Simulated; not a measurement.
Pair distribution function (O-Ti) of PbTiO3 (tetragonal perovskite), cell Ti18Pb18O54, started from the crystal, above the temperature where the real material changes phase or loses its order [in the run: it stayed crystalline; mean temperature 966 K (target 980 K); density 6.79 g/cm³, volume +17 % from the start crystal's; cell edges -1, -1, +20 % from the start crystal's; besides heat or pressure, so large a change may be the level's miss, or another phase or state; Γ point only, which a denser mesh shifts by 0.0 GPa in pressure and 0.02 eV/Å in forces], from MD at 966 K. All values below come from PBE (plane waves, PAW). Volume per atom 14.83 Å³, mean pressure -0.1 GPa.

| r (Å) | g(r) |
|---|---|
| 1.18 | 0.00 |
| 1.22 | 0.00 |
| 1.26 | 0.00 |
| 1.30 | 0.00 |
| 1.34 | 0.00 |
| 1.38 | 0.00 |
| 1.42 | 0.00 |
| 1.46 | 0.00 |
| 1.50 | 0.00 |
| 1.54 | 0.00 |
| 1.58 | 0.02 |
| 1.62 | 0.31 |
| 1.66 | 1.39 |
| 1.70 | 2.98 |
| 1.74 | 4.30 |
| 1.78 | 4.58 |
| 1.82 | 4.78 |
| 1.86 | 5.07 |
| 1.90 | 5.61 |
| 1.94 | 6.33 |
| 1.98 | 6.39 |
| 2.02 | 5.50 |
| 2.06 | 4.81 |
| 2.10 | 3.68 |
| 2.14 | 2.88 |
| 2.18 | 2.02 |
| 2.22 | 1.35 |
| 2.26 | 0.94 |
| 2.30 | 0.59 |
| 2.34 | 0.43 |
| 2.38 | 0.26 |
| 2.42 | 0.14 |
| 2.46 | 0.07 |
| 2.50 | 0.08 |
| 2.54 | 0.02 |
| 2.58 | 0.04 |
| 2.62 | 0.03 |
| 2.66 | 0.01 |
| 2.70 | 0.01 |
| 2.74 | 0.03 |
| 2.78 | 0.04 |
| 2.82 | 0.07 |
| 2.86 | 0.06 |
| 2.90 | 0.11 |
| 2.94 | 0.11 |
| 2.98 | 0.21 |
| 3.02 | 0.26 |
| 3.06 | 0.32 |
| 3.10 | 0.35 |
| 3.14 | 0.37 |
| 3.18 | 0.30 |
| 3.22 | 0.32 |
| 3.26 | 0.35 |
| 3.30 | 0.35 |
| 3.34 | 0.29 |
| 3.38 | 0.28 |
| 3.42 | 0.25 |
| 3.46 | 0.20 |
| 3.50 | 0.13 |
| 3.54 | 0.12 |
| 3.58 | 0.11 |
| 3.62 | 0.07 |
| 3.66 | 0.11 |
| 3.70 | 0.11 |
| 3.74 | 0.11 |
| 3.78 | 0.17 |
| 3.82 | 0.20 |
| 3.86 | 0.28 |
| 3.90 | 0.38 |
| 3.94 | 0.47 |
| 3.98 | 0.66 |
| 4.02 | 0.87 |
| 4.06 | 1.12 |
| 4.10 | 1.40 |
| 4.14 | 1.68 |
| 4.18 | 1.89 |
| 4.22 | 2.12 |
| 4.26 | 2.38 |
| 4.30 | 2.47 |
| 4.34 | 2.49 |
| 4.38 | 2.37 |
| 4.42 | 2.30 |
| 4.46 | 2.07 |
| 4.50 | 1.90 |
| 4.54 | 1.73 |
| 4.58 | 1.55 |
| 4.62 | 1.43 |
| 4.66 | 1.25 |
| 4.70 | 1.18 |
| 4.74 | 1.12 |

**Question.** Read off where the first shell ends and the number of neighbours in it.

**Answer.** first minimum near 2.7 Å (g down to about 0.01); 1.7 Ti round each O and 5.0 O round each Ti in the shell, from n = 4πρ∫r²g(r)dr.
